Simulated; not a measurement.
Defect: interstitial H in Al2ZnSe4 (I-4), charge state +1. The step: H moves alone to another site; the atom moves 2.00 Å along (-0.22, 0.28, 0.00) of the unit cell; the moving atom starts with neighbours Se at 1.49 Å and ends with Se at 1.49 Å. DFT values are from the program (plane-wave PAW, 420 eV unless said) in a cell of 56 host sites, spin-restricted, static, with no finite-size correction. The charge state is imposed; whether it is stable for some Fermi level was not computed. Sites that were not tried may lie lower. For the PBE band: the saddle point's order was not checked, and it lies on a symmetry element of the cell, where a band can be held.

```json
[
 {"Level": "CHGNet universal potential (has no charge state), its own band", "Forward barrier (eV)": "0.43", "Cost of the band or of the saddle's single point": "-"},
 {"Level": "PBE, the Γ point alone, band relaxed", "Forward barrier (eV)": "0.35", "Cost of the band or of the saddle's single point": "roughly 16 core-minutes"},
 {"Level": "PBE, a 2×2×2 k-point mesh shifted by half a step, same geometries", "Forward barrier (eV)": "0.36", "Cost of the band or of the saddle's single point": "about 6 core-minutes (a rough figure)"},
 {"Level": "r2SCAN at 500 eV, the Γ point alone, same geometries", "Forward barrier (eV)": "0.43", "Cost of the band or of the saddle's single point": "about 2.3 core-minutes (a rough figure)"}
]
```

The program is a first-principles code.
